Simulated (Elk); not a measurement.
## Short convergence ladders for ZnSe (R3m, 2 atoms in the cell)

```yaml
crystal:
  lattice:
    - [0.00000, 2.82083, 2.82083]
    - [2.82083, 0.00000, 2.82083]
    - [2.82083, 2.82083, 0.00000]
  atoms:
    - { symbol: Zn, position: [0.00512, 0.00512, 0.00512] }
    - { symbol: Se, position: [0.25000, 0.25000, 0.25000] }
```

Base method: Elk 10.2.4 with LDA (PW92), all-electron FP-LAPW, Elk's shipped species files, APW+lo basis with extra local orbitals.

Base settings: xctype = 3; rgkmax = 8; stype = 3; swidth = 0.000367493 Ha; ngridk = 3 3 3; tforce = true; gmaxvr = 18 1/bohr; lmaxapw = 10; lmaxo = 8; nxlo = 2.

**The setting gmaxvr**

The mesh stays at the base's, so the ladder's end is converged at best in this setting alone.

Only quantities that move along the ladder and can be compared are tabulated; the gap is left out on so coarse a mesh.

| gmaxvr | free energy less the last step's (meV/atom) |
|---|---|
| 8 1/bohr | 1.39 |
| 10 1/bohr | 0.27 |
| 12 1/bohr | 0.11 |
| 14 1/bohr | 0.09 |
| 16 1/bohr | 0.07 |
| 18 1/bohr | 0.05 |
| 20 1/bohr | 0.03 |
| 24 1/bohr | 0.00 |

Coarsest gmaxvr that holds the free energy within 0.5 meV/atom of the last step, with all finer ones: 10 1/bohr; the step before is off by 1.4 meV/atom.

**The setting lmaxo**

Moved along: lmaxi, from 4 to 3, at lmaxo = 3 only.

The mesh stays at the base's, so the ladder's end is converged at best in this setting alone.

Only quantities that move along the ladder and can be compared are tabulated; the gap is left out on so coarse a mesh.

```csv
lmaxo,free energy less the last step's (meV/atom)
3,7.50
4,1.33
5,0.48
7,-0.13
8,0.00
```

Coarsest lmaxo that holds the free energy within 5 meV/atom of the last step, with all finer ones: 4; the step before is off by 7.5 meV/atom.

On the base run: the starting cell has typed, rounded lattice constants, without a prior relaxation at this level. Its lattice was rescaled by up to half a per cent. One atom was moved a little off its site on purpose. Values depend on the basis (sphere radii, cutoffs, local orbitals), which need not be converged.
